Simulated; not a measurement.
Structure of amorphous Ge₃₀Te₃₀ (periodic cell):

```xyz
60
Lattice="12.4667 -0.0022 0.1431 -0.0022 11.7355 0.0103 0.1431 0.0103 11.7617" Properties=species:S:1:pos:R:3 pbc="T T T"
Ge     1.7254     6.3866    10.2031
Ge     5.9367    11.0493     1.0118
Ge     3.4184     8.0922     2.0993
Ge    11.0994     5.6082     6.8622
Ge     9.3278    11.4110     9.9781
Ge     2.0142     0.3579     6.1812
Ge     7.5345     2.2934     3.6141
Ge    10.1345     1.8947     6.9159
Ge    11.6261     2.4153     4.2696
Ge     4.0673    11.0413     8.1726
Ge     8.4483     7.9149    11.3151
Ge     0.2199     8.9952     3.9659
Ge     9.5764     8.4876     6.8198
Ge     8.8345     2.1409     1.3903
Ge    10.3914     5.6649     9.9110
Ge    11.2710    11.1315     4.0776
Ge     3.4673     2.3702     1.9966
Ge     2.9596     7.1072     6.2702
Ge     6.2048     3.0973     8.7419
Ge     3.2177     0.9271    10.3564
Ge     4.2920     9.3161     6.1938
Ge     1.0170     5.3666     2.3221
Ge     3.8630     9.2765    11.4161
Ge     8.0991     5.7981     4.1205
Ge    12.0238    11.5166     1.1156
Ge     6.4007     9.5117     4.7049
Ge     7.5223     4.1332     0.1867
Ge     5.0597     7.3993     8.9507
Ge     8.4739    11.1568     4.4312
Ge    11.9847     3.0587    10.1749
Te     3.2117     5.8947     3.9075
Te     7.8803     3.7028     5.9288
Te     8.7040    11.2217     1.1496
Te     9.7522     8.6978     3.8397
Te     2.7322    10.2387     4.2259
Te     6.2247     8.4058     2.2333
Te     2.1268     3.3385    10.8036
Te    12.5140     3.3411     7.4735
Te     7.4301     5.9529     9.5634
Te     7.0308     7.3181     6.2679
Te    11.8489    11.2034     6.7075
Te     3.1910     5.1541     8.0839
Te     1.9162     2.5288     4.4048
Te     5.3737     0.6925     3.4157
Te     2.0243     9.0711     9.4494
Te     9.6672     5.8155     0.8578
Te    11.2689     5.1905     4.1521
Te     6.0842    10.0199     9.8511
Te    12.1412     0.2752    10.1074
Te     8.8891     2.4160     9.4928
Te     4.0946     6.3321    11.6454
Te     2.3201    11.7009     1.1565
Te     5.6284     1.9253    11.2208
Te     8.2186    10.8308     7.1621
Te     6.1464     4.4570     2.5799
Te     0.4023     7.7877     6.5385
Te    11.5188     2.4797     1.5111
Te     0.3749     7.8763     1.4763
Te    10.7552     8.4124     9.8087
Te     5.3093     1.3199     6.8904
```

Computed with PBE-D3(BJ), scalar-relativistic without spin-orbit coupling, PAW (unnamed code default set, large-core Te) (plane waves to 420 eV).

The cell was made by melting and quenching with the CHGNet potential and then relaxed with DFT. The hot cell started wider than the set density and was brought back towards it in steps. It is the lowest in DFT energy of 4 quenches. It is a model cell: composition and starting density were chosen by hand, and all elements were melted together. The geometry includes D3(BJ) dispersion. Its density started from a set value of 5.70 and ended at 5.80 g/cm³. Cooling (nominally 13 K/ps over its main leg) ran many orders faster than in experiment, which tends to leave more defects and strain. A cell of this size samples the disorder only roughly. Volume and shape were free in the relaxation. On a 2×2×2 Γ-centred mesh force components of up to 0.21 eV/Å stay, since the relaxation ran on one k-point at (1/4, 1/4, 1/4).

Cut-offs for bonds: Ge-Ge 2.85 Å, Ge-Te 3.18 Å, Te-Te 3.31 Å.

Task: Give the coordination numbers, mean bond lengths and angles.

Result: 
```
Property                                                           Value
-----------------------  -----------------------------------------------
Mean coordination of Ge  3.77 (12 with 3, 14 with 4, 3 with 5, 1 with 6)
Mean coordination of Te             3.17 (2 with 2, 21 with 3, 7 with 4)
Mean Ge-Te bond                     2.841 Å (spread 0.124 Å, 95 counted)
Mean Ge-Ge bond                      2.648 Å (spread 0.079 Å, 9 counted)
Bond angle at Ge                               mean 102.1°, spread 23.6°
Bond angle at Te                                mean 97.5°, spread 22.4°
```

Task: List the pairs of like atoms that count as bonded by the rules above.

Result: Ge3-Ge23 (2.73 Å), Ge7-Ge14 (2.58 Å), Ge10-Ge21 (2.63 Å), Ge12-Ge16 (2.56 Å), Ge14-Ge27 (2.67 Å), Ge16-Ge29 (2.82 Å), Ge18-Ge21 (2.58 Å), Ge21-Ge26 (2.59 Å), Ge26-Ge29 (2.66 Å).

Task: What Bader charges do the atoms carry, from a run on one k-point at (1/4, 1/4, 1/4)?

Result: Means (range): Ge +0.31 e (+0.13 to +0.40), Te -0.31 e (-0.37 to -0.20).
| atom | charge (e) |
|---|---|
| Ge1 | +0.35 |
| Ge2 | +0.36 |
| Ge3 | +0.36 |
| Ge4 | +0.30 |
| Ge5 | +0.40 |
| Ge6 | +0.33 |
| Ge7 | +0.25 |
| Ge8 | +0.36 |
| Ge9 | +0.30 |
| Ge10 | +0.26 |
| Ge11 | +0.36 |
| Ge12 | +0.29 |
| Ge13 | +0.36 |
| Ge14 | +0.25 |
| Ge15 | +0.33 |
| Ge16 | +0.15 |
| Ge17 | +0.38 |
| Ge18 | +0.25 |
| Ge19 | +0.36 |
| Ge20 | +0.30 |
| Ge21 | +0.13 |
| Ge22 | +0.35 |
| Ge23 | +0.28 |
| Ge24 | +0.37 |
| Ge25 | +0.33 |
| Ge26 | +0.22 |
| Ge27 | +0.32 |
| Ge28 | +0.39 |
| Ge29 | +0.23 |
| Ge30 | +0.31 |
| Te31 | -0.27 |
| Te32 | -0.30 |
| Te33 | -0.30 |
| Te34 | -0.30 |
| Te35 | -0.29 |
| Te36 | -0.35 |
| Te37 | -0.32 |
| Te38 | -0.31 |
| Te39 | -0.30 |
| Te40 | -0.31 |
| Te41 | -0.30 |
| Te42 | -0.25 |
| Te43 | -0.31 |
| Te44 | -0.27 |
| Te45 | -0.33 |
| Te46 | -0.32 |
| Te47 | -0.30 |
| Te48 | -0.31 |
| Te49 | -0.30 |
| Te50 | -0.36 |
| Te51 | -0.33 |
| Te52 | -0.32 |
| Te53 | -0.35 |
| Te54 | -0.31 |
| Te55 | -0.29 |
| Te56 | -0.20 |
| Te57 | -0.26 |
| Te58 | -0.32 |
| Te59 | -0.37 |
| Te60 | -0.34 |
